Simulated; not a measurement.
Reference: Si (Fd-3m), PBEsol, finite-displacement electron-phonon coupling, linearised Boltzmann equation (plane waves, PAW, scalar-relativistic); axes and stresses refer to this cell.

```yaml
crystal:
  lattice:
    - [0.00000, 2.71685, 2.71685]
    - [2.71685, 0.00000, 2.71685]
    - [2.71685, 2.71685, 0.00000]
  atoms:
    - { symbol: Si, position: [0.00000, 0.00000, 0.00000] }
    - { symbol: Si, position: [0.25000, 0.25000, 0.25000] }
```

The electron mobility at 300 K along x is 1470 cm²/(V·s).

Problem. Change: spin-orbit coupling switched on. What happens to electron mobility at 300 K along x?

Solution. electron mobility at 300 K along x moves little, to 1470 cm²/(V·s).

Dilute carriers scattered by harmonic phonons alone; a coarser fine mesh moves the values by up to 2 %. Spin-orbit coupling is left out unless a row names it.
